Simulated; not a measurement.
Structures of equal composition on the (111)B surface of zinc-blende InP (P plane on top): 2x2 Al adatom at H3; 2x2 Al adatom at T4. The slabs share one bottom face, and each structure is named by its start. These are constructed structures in small cells; real faces may alloy, dewet or reconstruct in larger ones, and not all known structures of the face are among them. Slabs of about 14 Å with all that they carry, Fermi-Dirac smearing of 0.025 eV. Bottom of the slabs: H caps. Relaxed from the named starts with such symmetry as they have, on meshes of like density; energies extrapolated to zero smearing; no spin-orbit coupling, no U. Spin-polarised runs, if any, are marked in brackets, and their order is one that fits the cell; the others ran without spin. Where a second, spin-polarised start was run, the lower counts.

Host crystal: zinc-blende InP, with a band gap (PBE, scalar-relativistic without spin-orbit coupling).

The numbers are results of PBE (plane waves to 420 eV, PAW), not measurements.

Question: Put the candidates in order of energy per 1x1 cell, lowest first, for PBE.

Answer: 2x2 Al adatom at H3 (0.000 eV, a narrow gap of 0.06 eV by band count), 2x2 Al adatom at T4 (0.074 eV (3 Al–P bonds formed), gap 0.54 eV on the mesh)
